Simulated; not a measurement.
Take MoTe$_{2}$ (space group P6_3/mmc, No. 194; a = 3.434 Å, c = 13.329 Å; layered, stacked along the Cartesian z axis) as the base. Axes: x lies along a and z along c of the hexagonal cell.

Method: PBEsol-D3(BJ), no spin-orbit coupling.

Base values:

| Quantity | Result |
|---|---|
| Pressure | 0.00 GPa |

One thing is altered: the cell is stretched by 1.20 % along x with no lateral relaxation, atoms relaxed at fixed cell.

Problem. Predict the new pressure.

Solution. The pressure (mean of the normal stresses, compression positive) goes from zero to -0.82 GPa.

Problem. Predict the new energy relative to the base.

Solution. The energy grows by 1.5 meV/atom.

The cells carry an imposed strain or load. No phonon test of stability was made.
